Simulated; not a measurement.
**The (10-11) surface of hcp Y in its 1x1 cell, outermost plane spacing 0.46 Å in the ideal cut**

Method: PBE (plane waves to 420 eV, PAW).

Set-up: 10 atoms, 11.5 Å thick at the start; mesh 11x6x1; 0.1 eV smearing; dipole correction on; all atoms relaxed; held to the part of the start's symmetry that mesh and held atoms allow; no spin, no spin-orbit, no U.

```json
{
 "surface energy (mean of both faces)": "0.99 J/m²",
 "surface_energy_before_relaxation": "1.01 J/m²",
 "work_function_of_the_top_face": "3.16 eV",
 "energy_released_by_relaxation": "0.083 eV",
 "cost": "roughly 3 core-minutes"
}
```
